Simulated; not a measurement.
Rock salt is the high-pressure phase of GaN; the stable phase at ambient pressure is wurtzite.

Evanescent states of GaN (Fm-3m, rock salt, 8 atoms a cell, 9.5 Å³ an atom, -3 GPa at this level) along a face diagonal of the cubic cell (period 2.99 Å)

Method: r2SCAN (plane waves, PAW).

No gap correction and no spin-orbit coupling; mid-gap is the computed energy nearest the middle.

Energies count from the valence-band top; κ is the least over a 10×4 mesh across the current.

| E (eV) | κ (1/Å) | where |
|---|---|---|
| 0.04 | 0.028 | Γ |
| 0.10 | 0.088 | off Γ |
| 0.17 | 0.112 | off Γ |
| 0.24 | 0.131 | off Γ |
| 0.32 | 0.147 | off Γ |
| 0.39 | 0.160 | off Γ |
| 0.46 | 0.163 | Γ |
| 0.53 | 0.156 | Γ |
| 0.59 | 0.148 | Γ |
| 0.67 | 0.139 | Γ |
| 0.73 | 0.129 | Γ |
| 0.81 | 0.118 | Γ |
| 0.88 | 0.104 | Γ |
| 0.94 | 0.088 | Γ |
| 1.01 | 0.068 | Γ |
| 1.08 | 0.035 | Γ |

Problem. How thick must the barrier be to attenuate the transmission by 10^8 when the electrodes' Fermi level lies at 0.39 eV, and what attenuation does that film give at 0.73 eV?

Solution. d = 8 ln 10 / (2 × 0.160) = 57.6 Å. At 0.73 eV it gives 8 × 0.129/0.160 = 6.5 decades.
